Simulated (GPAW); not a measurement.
# Convergence study of the real-space grid spacing for CaSi (Cm, 4 atoms in the cell)

```xyz
4
Lattice="2.2889 -5.3724 0.0000 2.2889 5.3724 0.0000 0.0000 0.0000 3.9249" Properties=species:S:1:pos:R:3 pbc="T T T"
Ca     2.2889     3.8841     1.0312
Ca     2.2889    -3.8841     2.9437
Si     2.2889     0.7355     0.9812
Si     2.2889    -0.7355     2.9437
```

Level of theory: LDA (Perdew-Wang 92), real-space grid, GPAW PAW datasets LDA (gpaw-data 1.0.1) run with GPAW 25.7.0.

Base settings: mode = fd; h = 0.18 Å; xc = LDA; kpts = 3 3 3; mesh shift (steps) = 0 0 0; occupations.name = fermi-dirac; occupations.width = 0.1 eV; nbands = -8; convergence.forces = 0.001 eV/Å; symmetry.symmorphic = false.

The second cell is the first with its lattice scaled by 0.98.

The mesh stays at the base's, so the ladder's end is converged at best in this setting alone.

Only quantities that move along the ladder and can be compared are tabulated.

The starting cell comes from a database of computed structures (which also holds hypothetical and non-ambient phases and stackings), without a prior relaxation at this level. Its lattice was rescaled by up to half a per cent. One atom was moved a little off its site on purpose. Without a gap this mesh is coarse (it stands for a supercell whose shortest vector is 12 Å).

Steps (h): 0.243 Å; 0.232 Å; 0.201 Å; 0.18 Å; 0.164 Å; 0.155 Å; 0.147 Å; 0.136 Å; 0.127 Å; 0.116 Å.

Problem. What is the state of the free energy at the end of the ladder?

Solution. Still drifting one way, by 0.49 meV/atom over the last two steps, so the last step is no safe reference.

Problem. What is the coarsest h that holds the forces within 0.02 eV/Å?

Solution. Not settled: the last two steps still differ by 0.016 eV/Å, over half the tolerance, so the ladder does not show it.

Problem. What is the coarsest h that holds the energy of the compressed cell less the first within 2 meV/atom of the last step, with all finer ones?

Solution. 0.201 Å; the step before is off by 41 meV/atom. GPAW rounds h to a whole number of grid points, and at 0.232 Å the two cells get different numbers of points, so their errors don't cancel there.

| h | free energy less the last step's (meV/atom) | energy of the compressed cell less the first (meV/atom) | largest difference of a force vector from the last step's (eV/Å) |
|---|---|---|---|
| 0.243 Å | -69.05 | -9.55 | 0.204 |
| 0.232 Å | -18.34 | -60.26 | 0.040 |
| 0.201 Å | -14.22 | -18.27 | 0.030 |
| 0.18 Å | -5.96 | -18.69 | 0.046 |
| 0.164 Å | -4.95 | -18.68 | 0.013 |
| 0.155 Å | -1.87 | -19.07 | 0.029 |
| 0.147 Å | -1.43 | -19.13 | 0.032 |
| 0.136 Å | -0.49 | -19.25 | 0.039 |
| 0.127 Å | -0.44 | -19.29 | 0.016 |
| 0.116 Å | 0.00 | -19.37 | 0.000 |

The energy difference between the two cells stays within 1 meV/atom of the last step's from 0.18 Å on, the total only from 0.136 Å on: much of the error is common to both cells and cancels.

Left out of this page: 2 runs of the series unsound by tests on forces, stress, charge or solver warnings; 5 runs of the series outside the window shown, repeating another row's setting, or not comparable.
